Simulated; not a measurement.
In a bare Mo wire along [111], 37 atoms a period, spin-degenerate bands cross the Fermi level 38 times between Γ and the zone edge.

All values below come from PBE (plane waves to 420 eV, PAW). Mesh 1×1×22. No spin polarisation, so a magnetic state wasn't tested. One-dimensional cell, images about 11 Å apart. An idealised model, cut from the bulk lattice. Only distortions within the start's symmetry and period were free. Values not marked SOC lack spin–orbit coupling.

Problem. What are the conductance and the two-terminal resistance of a perfect, endless piece?

Solution. Each crossing on the half of the zone with k > 0 has a partner at −k, so it gives one mode in each direction. Counting spin there are 76 modes, each carrying e²/h = 38.74 μS. G = 76 × 38.74 = 2944.2 μS and R = 1/G = 0.34 kΩ, whatever the length. Scattering by phonons, roughness and contacts can only raise R.
